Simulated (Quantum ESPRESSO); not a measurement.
# Variants of one calculation on AlFe (Pm-3m, 2 atoms in the cell)

```
AlFe
1.0
    2.82986     0.00000     0.00000
    0.00000     2.82986     0.00000
    0.00000     0.00000     2.82986
Al Fe
1 1
Direct
  0.00000   0.00000   0.00000
  0.50000   0.50000   0.50000
```
Moments meant for the start (each program seeds them in its own way; μB, in the order of the atoms Al Fe): 0.0 4.0.

Base run A: PBE, GBRV 1.5 ultrasoft (PBE) pseudopotentials run with Quantum ESPRESSO, self-consistent single point.

Its settings: ecutwfc = 50 Ry; ecutrho = 400 Ry; occupations = smearing; smearing = cold; degauss = 0.019992 Ry; nspin = 2; potentials = {Al: al_pbe_v1.uspp.F.UPF, Fe: fe_pbe_v1.5.uspp.F.UPF}; K_POINTS = automatic 12 12 12 0 0 0; conv_thr = 1e-11 Ry; mixing_beta = 0.2.

The starting cell comes from a database of computed structures (which also holds hypothetical and non-ambient phases and stackings), without a prior relaxation at this level. Its lattice was rescaled by a random factor within 2.5 % of one. The moments shrank to a small part of their start, a low-spin state that need not be the lowest. In the base run, with a pressure of about 9 GPa the cell is away from its equilibrium volume at this level.

ΔF is the free energy per atom less that of run A. A dash stands where there is no value to compare (another energy zero or no entropy term, no result, no spin, no clean gap, or a mesh too coarse for one). Absolute energies have different zeros for different potentials, functionals, Hubbard and dispersion terms and are not compared across them.

Run A gave: pressure (GPa) 9.21; size of the net moment (μB/atom) 0.36; k-points 84; valence electrons 19.

Runs:
- B: K_POINTS: automatic 12 12 12 0 0 0 → automatic 23 23 23 0 0 0
- C: ecutwfc: 50 Ry → 35 Ry; ecutrho: 400 Ry → 280 Ry
- D: smearing: cold → gauss; degauss: 0.019992 Ry → 0.0073499 Ry
- E: nosym: default → true
- F: ecutrho: 400 Ry → 500 Ry
- G: 1 x 2 x 1 supercell, mesh divided to match; K_POINTS: automatic 12 12 12 0 0 0 → automatic 12 6 12 0 0 0
- H: input_dft: default → rpbe [RPBE]
- I: conv_thr: 1e-11 Ry → 0.0073 Ry
- J: ecutwfc: 50 Ry → 75 Ry; ecutrho: 400 Ry → 825 Ry; pseudopotentials: {Al: al_pbe_v1.uspp.F.UPF, Fe: fe_pbe_v1.5.uspp.F.UPF} → {Al: Al.pbe-n-kjpaw_psl.1.0.0.UPF, Fe: Fe.pbe-spn-kjpaw_psl.0.2.1.UPF}
- K: mixing_ndim: default → 4
- L: mixing_beta: 0.2 → 0.1

Problem. What does run I change against A?

Solution. The free energy rises by 18.0 meV/atom, the pressure goes from 9.21 to 62.61 GPa and the size of the net moment goes from 0.36 to 0.45 μB/atom. These shifts are numerical errors: the loose threshold stops the self-consistency cycle before the density has converged, and the pressure suffers badly from it.

```tsv
run	ΔF (meV/atom)	pressure (GPa)	size of the net moment (μB/atom)	k-points	valence electrons
A	0.00	9.21	0.36	84	19
B	-0.55	9.24	0.37	364	19
C	7.9	8.03	0.36	84	19
D	-8.4	9.07	0.34	84	19
E	0.00	9.21	0.36	868	19
F	0.20	9.24	0.36	84	19
G	0.00	9.20	0.36	112	38
H	–	12.98	0.36	84	19
I	18.0	62.61	0.45	84	19
J	–	8.20	0.35	84	19
K	0.00	9.21	0.36	84	19
L	0.00	9.20	0.36	84	19
```
